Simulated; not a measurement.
**A computed series for InP: alloy series**

The reference is InP in the zinc blende structure (space group F-43m, No. 216; a = 5.907 Å).

The other end (x = 1) is AlP in the zinc blende structure (space group F-43m, No. 216): 20.56 Å³/atom, gap 1.93 eV.

Al replaces a fraction x of In; each row is one arrangement (x, atoms in the cell, starting space group or random), fully relaxed.

All numbers come from r2SCAN (PAW, scalar-relativistic without spin-orbit coupling).

| change | mixing energy | band gap | shortest interatomic distance |
|---|---|---|---|
| base | – | 1.03 eV | 2.558 Å |
| x(Al) = 0.25, 8 atoms, Cm | +12 meV/atom | 1.56 eV | ___ |
| x(Al) = 0.25, 8 atoms, P-4m2 | +13 meV/atom | 1.56 eV | 2.407 Å |
| x(Al) = 0.25, 8 atoms, I-42m | +3 meV/atom | ___ | ___ |
| x(Al) = 0.5, 4 atoms, R3m | +29 meV/atom | 1.68 eV | 2.356 Å |
| x(Al) = 0.5, 8 atoms, I-42d | 0 meV/atom | 2.00 eV | 2.374 Å |
| x(Al) = 0.75, 8 atoms, P-4m2 | +13 meV/atom | 1.87 eV | 2.374 Å |
| x(Al) = 0.75, 8 atoms, Amm2 | +18 meV/atom | 1.70 eV | ___ |

Complete the table.


- x(Al) = 0.25, 8 atoms, Cm, shortest interatomic distance: 2.368 Å
- x(Al) = 0.25, 8 atoms, I-42m, band gap: 1.66 eV
- x(Al) = 0.25, 8 atoms, I-42m, shortest interatomic distance: 2.380 Å
- x(Al) = 0.75, 8 atoms, Amm2, shortest interatomic distance: 2.350 Å

These are small ordered cells, not random alloys; other orderings at the same x differ. Semilocal Kohn–Sham gaps tend to fall short of experiment. Stability against distortions was not tested.
